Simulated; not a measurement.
A stack in vacuum: Pb-slab (√7×√7, 28 Pb atoms per cell) on hBN (√13×√13), the two lattices twisted by 5.2° and started with no shift (with B/N of the lower layer towards Pb of the upper; layers strained to one cell); the local minimum reached from a spacing of 3.1 Å, and another start can end elsewhere.

These are PBE+D3(BJ) (plane waves to 420 eV, PAW) values and carry that method's errors. No spin–orbit coupling; with elements this heavy it can move edges by tenths of an eV. Its k-point mesh 4×4×1, Fermi–Dirac width 0.05 eV. A dipole correction is on.

**Question.** Predict its spacing, binding and band alignment.

**Answer.** The gap between facing atomic planes comes out as 3.63 Å and the step of the vacuum level across the stack (top less bottom) comes out as +0.38 eV. The in-plane strain of Pb-slab against the same thin slab relaxed alone is -1.5 %, the interaction energy of the frozen layers is -18.8 meV/Å² and the interaction energy without the D3 term at this geometry is +2.8 meV/Å². The work functions of the lower and upper faces is 3.33 and 3.71 eV and the electron and hole barriers of hBN, by shifting the isolated sheet's edges rigidly with the potential inside it is 2.14 and 2.54 eV. The work function of the free Pb-slab face comes out as 3.69 eV and the electron barrier by the Schottky–Mott rule, from the layers frozen as in the stack is 2.57 eV.
